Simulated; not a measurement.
A self-consistent single point of TiHg (P4mm, 2 atoms in the cell) with the unnamed code.

Computed with PBEsol, default PAW files made with PBE (plane waves; the unnamed code).

The change in words: lattice scaled by 0.98; basis.ecutrho_ratio: default → 12. Reference geometry:
```
CELL_PARAMETERS angstrom
      3.02460     0.00000     0.00000
      0.00000     3.02460     0.00000
      0.00000     0.00000     4.11345
ATOMIC_POSITIONS crystal
  Ti 0.50000 0.50000 0.51216
  Hg 0.00000 0.00000 0.00000
```
Moments meant for the start (each program seeds them in its own way; μB, in the order of the atoms Ti Hg): 1.0 0.0.

Reference input (self-consistent single point, DFT, PBEsol, plane waves, default PAW files made with PBE): basis.ecutwfc = 420 eV; kpoints.mp_grid.grid = 9 9 7; hamiltonian.xc = pbesol; hamiltonian.pseudopotentials = {kind: paw} (the program's default PAW files); magnetization.spin_polarized = true; scf.occupations.method = fermi_dirac; scf.occupations.width = 0.1 eV. This run's input differs from it in these lines:

Unnamed-code input:
```diff
@@ -3,7 +3,7 @@
   lattice:
-    - [3.02459700, 0.00000000, 0.00000000]
-    - [0.00000000, 3.02459700, 0.00000000]
-    - [0.00000000, 0.00000000, 4.11345300]
+    - [2.96410500, 0.00000000, 0.00000000]
+    - [0.00000000, 2.96410500, 0.00000000]
+    - [0.00000000, 0.00000000, 4.03118400]
   atoms:
-    - { symbol: Ti, position_ang: [1.51229850, 1.51229850, 2.10672552], spin: 1.0 }
+    - { symbol: Ti, position_ang: [1.48205250, 1.48205250, 2.06459104], spin: 1.0 }
     - { symbol: Hg, position_ang: [0.00000000, 0.00000000, 0.00000000] }
@@ -11,2 +11,3 @@
   ecutwfc: 420.0
+  ecutrho_ratio: 12
 kpoints:
```

Output (repeated stretches shortened):

```
SCF iter   1: F=—  HF=-16142.991211 eV  |F-HF|=—  |Δ(HF+E_count)|=         —  Δρ=4.97e-2 (↑4.97e-2 ↓4.50e-2)  dr2=3.03e0  dr2_m=2.80e-1  M=0.285 μB ∫|m|=0.291 μB  β_m=0.30  ethr=3.10e-3  ⟨swp⟩=4.2  Hψ=9095  notcnv=0
Mixer restart at iter 1: flushing history
all-band conjugate gradients solve this SCF's bands
preconditioner: auto → Kerker (q_TF=auto, 2.683 Å⁻¹)
spin=Collinear: Kerker preconditioning applied to the charge; magnetization (m = ρ↑ − ρ↓) channel mixes plain (no charge-response kernel on spin).
   [... lines left out ...]
SCF iter  14: F=—  HF=-16142.216350 eV  |F-HF|=—  |Δ(HF+E_count)|=   1.03e-8  Δρ=5.82e-7 (↑5.82e-7 ↓5.49e-7)  dr2=2.80e-11  dr2_m=9.34e-11  M=0.322 μB ∫|m|=0.324 μB  β_m=0.99  ethr=2.70e-12  ⟨swp⟩=3.1  Hψ=4724  notcnv=0
SCF iter  15: F=-16142.216350 eV  HF=-16142.216350 eV  |F-HF|=9.09e-12  |Δ(HF+E_count)|=  1.16e-10  Δρ=1.38e-7 (↑1.38e-7 ↓8.92e-8)  dr2=1.53e-11  dr2_m=1.66e-12  M=0.322 μB ∫|m|=0.324 μB  ethr=1.00e-12  ⟨swp⟩=1.0  Hψ=6788  notcnv=0
SCF 1 converged in 15 iterations: F = -16142.216350 eV  dr2 = 1.53e-11
Magnetization: 0.3221 μB (16.1611 up, 15.8389 down)
Absolute magnetization: 0.3238 μB (∫|ρ↑−ρ↓|, with the PAW one-centre terms)
Spin contamination: 0.0079 ħ² per cell (⟨S²⟩ above its minimum at these occupations)
Per-site moments (μB) at R_I (Å): [(0.2490769981302991, 1.1855659834654984), (0.00833098634341377, 1.1855659834654984)]
Free energy (F): -16142.216350 eV
Internal energy: -16142.134899 eV  (E = F + TS)
E sigma→0 (E₀):  -16142.175624 eV
Entropy (-TS):   -0.081450 eV (-40.725 meV/atom)
Fermi energy:    17.107682 eV
--- Forces (eV/Å), atoms counted from 1 ---
  atom   1  Ti    -0.00000000     0.00000000    -0.28993070
  atom   2  Hg     0.00000000     0.00000000     0.28993055
--- Stress (GPa, compression-positive) ---
        1.660125       0.000000      -0.000000
        0.000000       1.660125       0.000000
       -0.000000       0.000000       0.993077
  P = ⅓ Tr σ = 1.4378 GPa (14.378 kbar)
  The stress holds the Pulay correction. Without it, at fixed plane waves, as pw.x and ABINIT print it: P = 1.4017 GPa
```

The run converged in 15 iterations. Against the reference run the free energy goes down by 14.5 meV/atom, the pressure goes from -5.24 to 1.44 GPa, the largest force goes from 0.227 to 0.290 eV/Å and the size of the net moment goes from 0.25 to 0.16 μB/atom.

The starting cell comes from a database of computed structures (which also holds hypothetical and non-ambient phases and stackings), without a prior relaxation at this level. Its lattice was rescaled by up to half a per cent. One atom was moved a little off its site on purpose. For this run, on top of that: lattice scaled by 0.98. The moments shrank to a small part of their start, a low-spin state that need not be the lowest. The unnamed code's pressure includes its estimate of the finite-basis (Pulay) stress.
